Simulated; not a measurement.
The reference is BN in the zinc blende structure (space group F-43m, No. 216; a = 3.6247 Å).

Calculations: PBE, no spin-orbit coupling.

Before the change:

| Property | Result |
|---|---|
| Lattice parameter a | 3.625 Å |
| Electron mass | 0.91 mₑ along k, 0.30 mₑ across (at X) |
| Band gap | 4.46 eV |
| Smallest direct gap | 8.79 eV |
| Hole mass | 0.50, 0.53, 0.53 mₑ (at Γ) |

It is then changed as follows: a hydrostatic pressure of 5 GPa.

Question: Estimate the effect on the lattice parameter a.

Answer: The lattice parameter a falls by 0.016 Å to 3.609 Å.

Question: Estimate the effect on the electron mass.

Answer: The electron mass remains 0.91 mₑ along k, 0.30 mₑ across (at X).

Question: What does the calculation give for the band gap after the change?

Answer: The band gap goes up by 0.014 eV, from 4.46 eV to 4.48 eV.

Question: What does the calculation give for the smallest direct gap after the change?

Answer: The smallest direct gap rises by 0.063 eV (8.79 eV → 8.86 eV).

Question: Predict the new hole mass.

Answer: The hole mass (degenerate bands, along [100]) changes from 0.50, 0.53, 0.53 mₑ (at Γ) to 0.51, 0.53, 0.53 mₑ (at Γ).

Load acts through the strain it causes; cell and atoms are relaxed under it. Effective masses come from finite differences of ±0.01 Å⁻¹. Along k means along the line from Γ to the band edge. Stability against distortions was not tested. Competing high-pressure phases were not computed.
